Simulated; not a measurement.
**WC: response to strain**

The parent structure is WC (space group P-6m2, No. 187; relaxed with 0.1 eV smearing).

```
WC
1.0
    2.92246     0.00000     0.00000
   -1.46123     2.53092     0.00000
    0.00000     0.00000     2.84619
W C
1 1
Direct
  0.00000   0.00000   0.00000
  0.33333   0.66667   0.50000
```

Cartesian axes are those of the cell as printed.

Strains are applied to the cell and any free atomic positions relax.

Method: PBE, spin-orbit coupling left out.

Candidates:
(a) tensor shear ε_xz = +1.43 %
(b) tensor shear ε_xz = +1.14 %
(c) tensor shear ε_xz = +0.57 %
(d) tensor shear ε_xz = +2.00 %

Notes on the quantities. energy relative to the base: free energy F.

Q: Order them by energy relative to the base, highest first.

A: (d) tensor shear ε_xz = +2.00 % (+16 meV/atom), (a) tensor shear ε_xz = +1.43 % (+8.0 meV/atom), (b) tensor shear ε_xz = +1.14 % (+5.1 meV/atom), (c) tensor shear ε_xz = +0.57 % (+1.3 meV/atom)

Whether these cells are dynamically stable was not tested. All final runs are without spin polarisation.
